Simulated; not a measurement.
**MoP: element substitutions**

The parent structure is MoP (space group P-6m2, No. 187; a = 3.206 Å, c = 3.174 Å).

Each row replaces one element on all its sites; cell and atoms are relaxed.

All numbers come from PBEsol, no spin-orbit coupling.

```csv
case,c/a ratio,density,shortest interatomic distance
base,0.990,7.46 g/cm³,2.438 Å
Mo → Zr,0.959,5.52 g/cm³,2.655 Å
P → Sb,(withheld),(withheld),2.710 Å
Mo → Pt,0.793,11.75 g/cm³,2.519 Å
```

### Question
Some entries are withheld; estimate them.

### Answer

- P → Sb, c/a ratio: 1.017
- P → Sb, density: 9.39 g/cm³

Whether these cells are dynamically stable was not tested. As relaxed here, ZrP, MoSb and PtP are hypothetical phases, not in the database extracts checked. All final runs are without spin polarisation. An odd electron count without spin: ZrP, MoP, MoSb and PtP. PtP changed shape or symmetry markedly on relaxing and may have left the parent's structure type. ZrP has a high density of states at the Fermi level and may be magnetic at this level.
